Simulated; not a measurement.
Start of a relaxation of (Ge)7/(GaAs)1 zinc blende (110) superlattice on Ge (the substrate's cell is 0.3 % off cubic on its mesh, so the two in-plane strains differ):

```yaml
crystal:
  lattice:
    - [4.07765, 0.00000, 0.00000]
    - [0.00000, 5.75065, 0.00000]
    - [0.00000, 0.00000, 16.30457]
  atoms:
    - { symbol: Ge, position: [0.00000, 0.00000, 0.00000] }
    - { symbol: Ge, position: [0.50000, 0.25000, 0.00000] }
    - { symbol: Ge, position: [0.50000, 0.50000, 0.12505] }
    - { symbol: Ge, position: [0.00000, 0.75000, 0.12505] }
    - { symbol: Ge, position: [0.00000, 0.00000, 0.25009] }
    - { symbol: Ge, position: [0.50000, 0.25000, 0.25009] }
    - { symbol: Ge, position: [0.50000, 0.50000, 0.37514] }
    - { symbol: Ge, position: [0.00000, 0.75000, 0.37514] }
    - { symbol: Ge, position: [0.00000, 0.00000, 0.50018] }
    - { symbol: Ge, position: [0.50000, 0.25000, 0.50018] }
    - { symbol: Ge, position: [0.50000, 0.50000, 0.62523] }
    - { symbol: Ge, position: [0.00000, 0.75000, 0.62523] }
    - { symbol: Ge, position: [0.00000, 0.00000, 0.75028] }
    - { symbol: Ge, position: [0.50000, 0.25000, 0.75028] }
    - { symbol: Ga, position: [0.50000, 0.50000, 0.87514] }
    - { symbol: As, position: [0.00000, 0.75000, 0.87514] }
```

Level of theory: PBE (plane waves to 420 eV, PAW). No spin–orbit coupling. Its k-point mesh 8×6×2, Fermi–Dirac width 0.01 eV.

Held fixed: cell quantities a, b, angles; free forces relaxed under 0.02 eV/Å.

What does it relax into, and how much energy is released?

The energy falls by 0.030 eV, and the end has space group Pmm2, which the start had and the run cannot lower.

```yaml
crystal:
  lattice:
    - [4.07765, 0.00000, 0.00000]
    - [0.00000, 5.75065, 0.00000]
    - [0.00000, 0.00000, 16.33304]
  atoms:
    - { symbol: Ge, position: [0.00000, 0.00703, 0.00204] }
    - { symbol: Ge, position: [0.50000, 0.25660, 0.99915] }
    - { symbol: Ge, position: [0.50000, 0.49446, 0.12603] }
    - { symbol: Ge, position: [0.00000, 0.74447, 0.12477] }
    - { symbol: Ge, position: [0.00000, 0.99674, 0.24980] }
    - { symbol: Ge, position: [0.50000, 0.24667, 0.25074] }
    - { symbol: Ge, position: [0.50000, 0.49645, 0.37514] }
    - { symbol: Ge, position: [0.00000, 0.74643, 0.37514] }
    - { symbol: Ge, position: [0.00000, 0.99674, 0.50048] }
    - { symbol: Ge, position: [0.50000, 0.24667, 0.49954] }
    - { symbol: Ge, position: [0.50000, 0.49446, 0.62425] }
    - { symbol: Ge, position: [0.00000, 0.74447, 0.62551] }
    - { symbol: Ge, position: [0.00000, 0.00703, 0.74824] }
    - { symbol: Ge, position: [0.50000, 0.25660, 0.75113] }
    - { symbol: Ga, position: [0.50000, 0.50541, 0.87514] }
    - { symbol: As, position: [0.00000, 0.75979, 0.87514] }
```
